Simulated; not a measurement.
InN, response to strain

Start from InN in the wurtzite structure (space group P6_3mc, No. 186; a = 3.537 Å, c = 5.714 Å). Axes: x lies along a and z along c of the hexagonal cell.

Strains are applied to the cell and any free atomic positions relax; under biaxial strain the out-of-plane vector relaxes too.

All numbers come from DFT with PBEsol, PAW potentials and a 420 eV plane-wave cutoff, spin-orbit coupling left out.

Notes on the quantities. pressure: mean of the normal stresses, compression positive.

| change | volume per atom | pressure |
|---|---|---|
| base | 15.48 Å³ | 0.0 GPa |
| biaxial strain −0.79 %, plane normal [001], relaxed out of plane | ___ | ___ |
| isotropic strain −1.37 % | 14.85 Å³ | 6.2 GPa |
| isotropic strain +0.52 % | 15.72 Å³ | -2.0 GPa |

Q: Complete the table.

A: 
- biaxial strain −0.79 %, plane normal [001], relaxed out of plane, volume per atom: 15.33 Å³
- biaxial strain −0.79 %, plane normal [001], relaxed out of plane, pressure: 1.4 GPa

A case with no gap was solved on a k-mesh chosen for an insulator, which is coarse for it. Whether these cells are dynamically stable was not tested. The final runs are not spin-polarised.
